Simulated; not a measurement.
Defect: interstitial Na in tetragonal SrTiO3, charge state +1. These are PBE, PAW (plane waves to 420 eV) values and carry that method's errors.

Cell of 80 host sites held at the relaxed PBE lattice; one k-point at (0.250, 0.250, 0.250); Fermi-Dirac width 0.01 eV, spin-restricted; finite-size errors left in. No zero-point or tunnelling terms. The charge state is imposed; whether it is stable for some Fermi level was not computed. Sites that were not tried may lie lower.

Barriers: single points on a 2×2×2 k-point mesh shifted by half a step at the bands' geometries.

Relaxed starting cell (atoms counted from 1):

```xyz
81
Lattice="11.1106 0.0000 0.0000 0.0000 11.1106 0.0000 0.0000 0.0000 7.8936" Properties=species:S:1:pos:R:3 pbc="T T T"
Sr     2.7880     0.0141     1.9945
Sr     2.8030     5.5650     2.0371
Sr     8.3476    -0.0075     2.0368
Sr     8.8774     5.0069     1.9679
Sr     0.1199     2.6884     2.0031
Sr    -0.0090     8.3141     2.0073
Sr     5.6083     2.8201     2.0072
Sr     5.3614     8.5606     2.0186
Ti     0.0463    -0.0127     0.0621
Ti     0.1047     5.5397     0.0032
Ti     5.6009     0.0150     0.0438
Ti     5.5820     5.5546     0.0548
Ti     2.8346     2.7785     0.0607
Ti     2.8056     8.3236     0.0460
Ti     8.3904     2.6913     0.0003
Ti     8.3795     8.3447     0.0554
O      2.6890     2.8975     1.9452
O      2.8055     8.2703     1.9439
O      8.4379     2.6290     1.9336
O      8.2021     8.5680     1.9366
O     -0.1325     0.0808     1.9439
O      0.1433     5.4341     1.9352
O      5.6071    -0.0236     1.9447
O      5.3401     5.6767     1.9369
O      1.4271     4.2262    -0.1949
O      1.3775     9.7658     0.0774
O      6.9979     4.2792     0.1561
O      6.9361     9.8082    -0.1690
O      1.3218     1.4375     0.0150
O      1.2976     7.0048    -0.0345
O      6.8691     1.4689    -0.0345
O      6.8095     7.0569    -0.0684
O      4.1909     4.1377    -0.0420
O      4.1566     9.7185     0.0065
O      9.8008     4.0606    -0.0650
O      9.7393     9.6757    -0.0532
O      4.0988     1.3799     0.0705
O      4.0628     6.9350    -0.1677
O      9.6425     1.3214    -0.1911
O      9.5864     6.8675     0.1738
Sr     0.0587     2.7505     5.9454
Sr     0.0321     8.3615     5.9771
Sr     5.5563     2.7762     5.9821
Sr     5.5594     8.3581     5.9682
Sr     2.8000     0.0065     5.9722
Sr     2.8479     5.5330     5.9596
Sr     8.3742    -0.0639     5.9581
Sr     8.3476     5.5544     5.9801
Ti     2.8466     2.7623     4.0085
Ti     2.7906     8.3309     4.0270
Ti     8.3753     2.7126     4.0375
Ti     8.3841     8.3302     4.0277
Ti     0.0606    -0.0191     4.0085
Ti     0.0822     5.5520     4.0328
Ti     5.5925     0.0306     4.0273
Ti     5.5929     5.5532     4.0308
O      0.0874    -0.0512     5.8890
O     -0.1393     5.6941     5.8970
O      5.4278     0.1151     5.8960
O      5.6087     5.4514     5.8987
O      2.8216     2.6882     5.8900
O      2.6584     8.4578     5.8953
O      8.1915     2.8924     5.8966
O      8.4227     8.2557     5.8988
O      4.0473     1.3326     3.8088
O      3.9830     6.8689     4.0467
O      9.5698     1.2761     4.0690
O      9.4951     6.8161     3.7130
O      4.2468     4.0853     3.9454
O      4.1939     9.6786     3.9281
O      9.8485     4.0139     3.9609
O      9.7878     9.6203     3.9551
O      1.2729     1.4862     3.9071
O      1.2140     7.0740     3.9354
O      6.7998     1.5491     3.9351
O      6.7026     7.1577     4.0279
O      1.4729     4.2996     4.0748
O      1.4240     9.8188     3.7973
O      7.0536     4.3697     3.7269
O      6.9989     9.8826     4.0509
Na     7.2219     6.6913     2.0327
```
Cell charge +1.

End state 1 differs by these moves (Å; atoms that move under 0.25 Å are left out):

```json
[
 {"atom": "4", "element": "Sr", "Δx": "-0.55", "Δy": "0.57", "Δz": "-0.03"},
 {"atom": "8", "element": "Sr", "Δx": "0.22", "Δy": "-0.23", "Δz": "-0.83"},
 {"atom": "18", "element": "O", "Δx": "0.28", "Δy": "0.06", "Δz": "0.09"},
 {"atom": "20", "element": "O", "Δx": "-0.12", "Δy": "-0.23", "Δz": "0.10"},
 {"atom": "23", "element": "O", "Δx": "-0.03", "Δy": "-0.25", "Δz": "0.09"},
 {"atom": "24", "element": "O", "Δx": "0.23", "Δy": "0.16", "Δz": "0.10"},
 {"atom": "66", "element": "O", "Δx": "0.18", "Δy": "0.05", "Δz": "0.19"},
 {"atom": "68", "element": "O", "Δx": "0.27", "Δy": "0.15", "Δz": "0.14"},
 {"atom": "70", "element": "O", "Δx": "-0.04", "Δy": "0.09", "Δz": "0.28"},
 {"atom": "73", "element": "O", "Δx": "0.15", "Δy": "-0.10", "Δz": "0.17"},
 {"atom": "74", "element": "O", "Δx": "0.21", "Δy": "-0.13", "Δz": "-0.10"},
 {"atom": "75", "element": "O", "Δx": "0.17", "Δy": "-0.16", "Δz": "-0.10"},
 {"atom": "76", "element": "O", "Δx": "0.31", "Δy": "-0.25", "Δz": "0.18"},
 {"atom": "79", "element": "O", "Δx": "-0.10", "Δy": "-0.21", "Δz": "0.12"},
 {"atom": "81", "element": "Na", "Δx": "-1.64", "Δy": "1.64", "Δz": "1.46"}
]
```

### Question
Estimate the forward and backward barriers to end state 1 that PBE, PAW returns for this input.

### Answer
forward 0.86 eV, backward 0.68 eV; at the saddle point atom 81 has neighbours O at 1.95, O at 2.21, 2 O at 2.23, O at 2.26; Sr at 2.25 Å. The check of the saddle point's order was inconclusive.
